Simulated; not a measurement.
Consider HfS$_{2}$ in the CdI2 type structure (space group P-3m1, No. 164; a = 3.547 Å, c = 5.577 Å; layered, stacked along the Cartesian z axis).

The other end (x = 1) is ZrS$_{2}$ in the CdI2 type structure (space group P-3m1, No. 164; layered, stacked along the Cartesian z axis): 20.48 Å³/atom, gap 0.29 eV.

The values are results of plane-wave PAW DFT at the PBEsol-D3(BJ) level (unnamed code 420 eV), without spin-orbit coupling, not measurements.

Zr replaces a fraction x of Hf; each row is one arrangement (x, atoms in the cell, starting space group or random), fully relaxed.

One change was made to it. Results:

```json
[
 {"quantity": "band gap", "base": "0.45 eV", "after": "0.33 eV"},
 {"quantity": "deviation of the volume from the linear (Vegard-type) interpolation", "base": "–", "after": "0.0 %"},
 {"quantity": "mean first-shell distances", "base": "–", "after": "Hf–S 2.515 Å (end compound 2.516 Å), Zr–S 2.534 Å (end compound 2.533 Å)"}
]
```

### Question
Which of these changes matches the shifts?
A. x(Zr) = 0.333, 9 atoms, R-3
B. x(Zr) = 0.333, 9 atoms, P-31m
C. x(Zr) = 0.667, 9 atoms, P-31m

### Answer
C, x(Zr) = 0.667, 9 atoms, P-31m. For comparison, the band gap in the other runs: x(Zr) = 0.333, 9 atoms, R-3 gives 0.38 eV; x(Zr) = 0.333, 9 atoms, P-31m gives 0.38 eV.

These are small ordered cells, not random alloys; other orderings at the same x differ. Spin-orbit coupling, missing from the scalar runs, can matter with Hf. No phonon test of stability was made. The zero or small gap of ZrS2 can change with the level of theory.
